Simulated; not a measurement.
# AlB2 under a change: pressure 3 GPa

Base system: AlB2 (space group P6/mmm, No. 191; a = 2.998 Å, c = 3.264 Å).

Modification: a hydrostatic pressure of 3 GPa.

The values are results of PBEsol, no SOC, not measurements. k-mesh 18×18×14 (Γ-centred); smearing 0.05 eV (Fermi–Dirac).

The volume per atom falls by 0.13 Å³ (8.47 Å³ → 8.34 Å³) and the density increases by 0.05 g/cm³, from 3.18 g/cm³ to 3.23 g/cm³. The lattice parameter a shrinks by 0.012 Å to 2.986 Å and the c/a ratio shrinks by 0.004 to 1.085. The shortest interatomic distance decreases by 0.007 Å, from 1.731 Å to 1.724 Å and the enthalpy H = E + PV relative to the base's energy amounts to +0.16 eV/atom. The band gap stays zero.

Final structure:

```
CELL_PARAMETERS angstrom
      2.98550     0.00000     0.00000
     -1.49275     2.58552     0.00000
      0.00000     0.00000     3.23967
ATOMIC_POSITIONS crystal
  Al 0.00000 0.00000 0.00000
  B  0.66667 0.33333 0.50000
  B  0.33333 0.66667 0.50000
```

Cost of the whole job for the changed cell (relaxation, final SCF and bands): roughly 29 core-seconds.

Load acts through the strain it causes; cell and atoms are relaxed under it. No phonon test of stability was made. All final runs are without spin polarisation. An odd electron count without spin: AlB2.
